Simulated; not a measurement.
Band offsets of InAs less GaSb at a (110) junction, both in the zinc blende type on the lattice of InP, plain interfaces, from a 7/7 superlattice relaxed at PBE. Every level ran on that geometry; hybrids on coarser meshes.

Levels used, each named beside its values: PBE (plane waves to 420 eV, PAW); HSE06 (plane waves to 420 eV, PAW); HSE06 with spin-orbit coupling (plane waves to 420 eV, PAW). Geometries and values that name no level are of the first. Values not marked SOC have no spin–orbit coupling. Its k-point mesh 7×5×1, Fermi–Dirac width 0.01 eV. HSE06 ran on meshes of its own (5×4×5, 4×3×1, 4×3×4); its edges and gaps are taken over the mesh and over extra points off it, mostly where PBE has its edges. The strained bulk cells ran on 5×4×5 without spin–orbit coupling and on 4×3×4 with it, so the difference between the two rows is not the effect of the coupling alone.

| level | valence offset (eV) | conduction offset (eV) | alignment |
|---|---|---|---|
| HSE06 | -0.58 | -0.75 | – |
| HSE06+SOC | -0.53 | -0.59 | type III |

Question: Why is there no PBE row?

Answer: PBE closes the gap, or all but closes it, in a layer or in the superlattice, so band counts don't tell its edges and its line-up can't be trusted.
